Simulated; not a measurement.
An input (PBE (PAW; 420 eV plane waves; without spin-orbit coupling)):

Input:
```yaml
crystal:
  lattice:
    - [0, 3.2640455279, 3.1661241621]
    - [3.2640455279, 0, 3.1661241621]
    - [3.2640455279, 3.2640455279, 0]
  atoms:
    - { symbol: Na, position: [0, 0, 0] }
    - { symbol: I, position: [0.5, 0.5, 0.5] }
basis: { ecutwfc: 420, ecutrho_ratio: 4, xc_grid: 2, fft_grid_basis: typed }
kpoints: { mp_grid: { grid: [9, 9, 9] } }
hamiltonian:
  xc: pbe
  dispersion: none
  pseudopotentials: { kind: paw }
scf: { occupations: { method: fermi_dirac, width: 0.05 }, convergence: { dr2_threshold: 0.0000000002 } }
relax: { f_tol: 0.005, max_steps: 50 }
output: { forces: true, stress: true }
checkpoint: { write: state.ck, write_every: 1000 }
```

Q: Which symmetry and how many k-points will the program report, and about how many plane waves at Γ?

A: Space group I4/mmm (ITA 139) with 16 operations, k-points 75 of 729, and 1323 plane waves at Γ.

Q: And the final pressure?

A: 0.54 GPa (compression positive).

The cells carry an imposed strain or load. No phonon test of stability was made. The cell was made from NaI in the rock salt structure (space group Fm-3m, No. 225) by this change: uniaxial strain ε_zz = −3.00 %.
